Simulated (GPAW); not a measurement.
**Several settings converged on a (110) slab of SiC (cut from a parent of space group no. 216; 8 atoms in the cell)**

```xyz
8
Lattice="4.3818 0.0000 0.0000 0.0000 3.0984 0.0000 0.0000 0.0000 18.6476" Properties=species:S:1:pos:R:3 pbc="T T T"
C      1.0955     2.3238     7.0000
C      3.2864     0.7746     8.5492
C      1.0955     2.3238    10.0984
C      3.2864     0.7746    11.6476
Si     0.0000     2.3238     8.5492
Si     2.1909     0.7746     7.0000
Si     0.0000     2.3238    11.6476
Si     2.1909     0.7746    10.0984
```

Base method: LDA (Perdew-Wang 92), GPAW PAW datasets LDA (gpaw-data 1.0.1) (plane waves; GPAW).

Base settings: mode = pw; ecut = 900 eV; xc = LDA; kpts = 3 4 1; mesh shift (steps) = 0 0 0; occupations.name = fermi-dirac; occupations.width = 0.05 eV; nbands = -14; symmetry.symmorphic = false; symmetry.tolerance = 0.0005.

The count of work is k-points × plane waves × bands × iterations; it is no time. Core times come from one kind of shared machine, to one figure; runs under 30 s give none.

**The vacuum**

Moved along: nbands, convergence.bands.

The mesh stays at the base's, so the ladder's end is converged at best in this setting alone.

Only quantities that move along the ladder and can be compared are tabulated; the gap is left out on so coarse a mesh.

```csv
vacuum between outermost atoms (Å),free energy less the last step's (meV/atom),largest difference of a force vector from the last step's (eV/Å),count of work / last
3.0,-100.05,1.759,0.21
4.0,-7.55,0.183,0.26
5.0,-2.80,0.057,0.27
6.0,-1.13,0.024,0.29
7.0,-0.40,0.012,0.35
8.0,-0.11,0.008,0.41
10.0,0.01,0.009,0.42
12.0,0.03,0.005,0.48
14.0,0.01,0.009,0.67
17.0,0.03,0.002,0.62
20.0,0.02,0.001,0.71
25.0,0.01,0.001,0.85
30.0,0.00,0.000,1.0
```

Smallest vacuum between outermost atoms (Å) that holds the forces within 0.02 eV/Å of the last step, with all finer ones: 7.0, at 0.35 of the last step's count of work; the step before is off by 0.024 eV/Å.

Smallest vacuum between outermost atoms (Å) that holds the free energy within 1 meV/atom of the last step, with all finer ones: 7.0, at 0.35 of the last step's count of work; the step before is off by 1.1 meV/atom.

**The k-point mesh**

Moved along: nbands, convergence.bands.

Only quantities that move along the ladder and can be compared are tabulated.

| kpts | free energy less the last step's (meV/atom) | largest difference of a force vector from the last step's (eV/Å) | count of work / last |
|---|---|---|---|
| 2 2 1 | 212.85 | 0.311 | 0.039 |
| 2 3 1 | 46.71 | 0.311 | 0.039 |
| 3 4 1 | 8.54 | 0.054 | 0.073 |
| 4 5 1 | 4.52 | 0.043 | 0.10 |
| 4 6 1 | 1.71 | 0.058 | 0.12 |
| 5 7 1 | 1.36 | 0.024 | 0.11 |
| 6 8 1 | -0.40 | 0.012 | 0.19 |
| 7 9 1 | 0.45 | 0.005 | 0.19 |
| 9 12 1 | 0.02 | 0.006 | 0.40 |
| 12 17 1 | -0.01 | 0.001 | 0.72 |
| 14 20 1 | 0.00 | 0.000 | 1.0 |

Coarsest kpts that holds the free energy within 5 meV/atom of the last step, with all finer ones: 4 5 1, at 0.10 of the last step's count of work; the step before is off by 8.5 meV/atom.

Coarsest kpts that holds the forces within 0.005 eV/Å of the last step, with all finer ones: 12 17 1; the step before is off by 0.006 eV/Å.

**The plane-wave cutoff**

Moved along: nbands, convergence.bands.

The mesh stays at the base's, so the ladder's end is converged at best in this setting alone.

Only quantities that move along the ladder and can be compared are tabulated; the gap is left out on so coarse a mesh.

| ecut | free energy less the last step's (meV/atom) | largest difference of a force vector from the last step's (eV/Å) | count of work / last | core time / last (rough) |
|---|---|---|---|---|
| 450 eV | 23.67 | 0.011 | 0.14 | – |
| 540 eV | 11.89 | 0.004 | 0.17 | – |
| 630 eV | 10.91 | 0.004 | 0.23 | – |
| 765 eV | 7.81 | 0.001 | 0.28 | – |
| 900 eV | 3.93 | 0.007 | 0.44 | – |
| 1080 eV | 1.12 | 0.007 | 0.46 | 0.5 |
| 1350 eV | 0.10 | 0.000 | 0.65 | 0.6 |
| 1800 eV | 0.00 | 0.000 | 1.0 | 1 |

Coarsest ecut that holds the forces within 0.01 eV/Å of the last step, with all finer ones: 540 eV, at 0.17 of the last step's count of work; the step before is off by 0.011 eV/Å.

Coarsest ecut that holds the free energy within 2 meV/atom of the last step, with all finer ones: 1080 eV; the step before is off by 3.9 meV/atom.

Two neighbours can agree and both be off: 540 eV and 630 eV differ by 0.97 meV/atom in the free energy, yet lie about 11 meV/atom from the last step.

On the base run: the starting cell has typed, rounded lattice constants, without a prior relaxation at this level. The slab is cut from that crystal, and its faces are unrelaxed. Its lattice was rescaled by up to half a per cent. Spin polarisation is off, though cut faces can carry moments. In the base run, forces exceed 1 eV/Å.

Left out of this page: 1 run of the series outside the window shown, repeating another row's setting, or not comparable.
